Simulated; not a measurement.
Start from SrPb (space group Cmcm, No. 63; a = 5.033 Å, b = 12.194 Å, c = 4.611 Å).

Computed with PBEsol, PAW, 420 eV (spin-orbit coupling left out).

One change was made to it. Results:

```tsv
quantity	base	after
density	6.92 g/cm³	7.49 g/cm³
band gap	zero	zero
shortest interatomic distance	5.845 bohr	5.964 bohr
```

Q: Which change produced these results?
A) Pb → Bi
B) Sr → Li
C) Pb → Mo
D) Pb → Hg

A: D, Pb → Hg. For comparison, the density in the other runs: Pb → Bi gives 6.90 g/cm³; Sr → Li gives 7.83 g/cm³; Pb → Mo gives 5.40 g/cm³.

Whether these cells are dynamically stable was not tested. As relaxed here, SrHg, SrBi, LiPb and SrMo are hypothetical phases, not in the database extracts checked. The final runs are not spin-polarised. SrHg, LiPb and SrMo changed shape markedly on relaxing and may have left the parent's structure type. SrMo has a high density of states at the Fermi level and may be magnetic at this level.
